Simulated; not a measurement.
**O2 on the 1x1 (101) surface of anatase TiO2 (cut with top plane O), one in a 2x1 cell, started at the site 'top O #2'**

Host crystal: anatase TiO2, with a band gap (PBE, scalar-relativistic without spin-orbit coupling).

The numbers are results of PBE with D3(BJ) dispersion (plane waves to 420 eV, PAW), not measurements.

Slab: 38 atoms, 9.4 Å thick at the start under the adsorbate (thin: gaps and levels are the slab's own); k 3x4x1, smearing 0.01 eV, dipole-corrected; 14 atoms held, the rest relaxed; no symmetry held; spin-polarised from one start with parallel moments (other orders not tried), ending with about 2.0 μB a cell; orders that need a larger cell were not tried, no spin-orbit, no U. At the end no host atom lies within bonding distance. In D3-corrected PBE it is, or lies within 0.03 eV of, the lowest of the starts that converged.

```json
{
 "adsorption energy against O2(g)": "-0.17 eV",
 "gap_of_the_slab_on_its_k_mesh": "2.07 eV",
 "highest_filled_level_below_the_top_vacuum_level": "7.13 eV",
 "change_of_the_step_from_the_bottom_to_the_top_vacuum_level_against_the_clean_slab": "-0.31 eV",
 "energy_released_by_relaxation": "1.94 eV",
 "height of the binding atom over the mean of the host atoms within 0.3 Å of the top one": "1.735 Å",
 "magnetic_moment_of_the_cell": "2.00 μB",
 "nearest_host_atoms_of_the_binding_atom": "Ti at 2.85 Å, O at 3.11 Å, O at 3.17 Å",
 "largest_move_of_a_host_atom": "0.08 Å",
 "note": "in the relaxation the adsorbate left its starting site by 2.0 Å",
 "cost": "very roughly 3 core-hours"
}
```

A negative adsorption energy means that the adsorbate is more stable on the surface than in its reference.
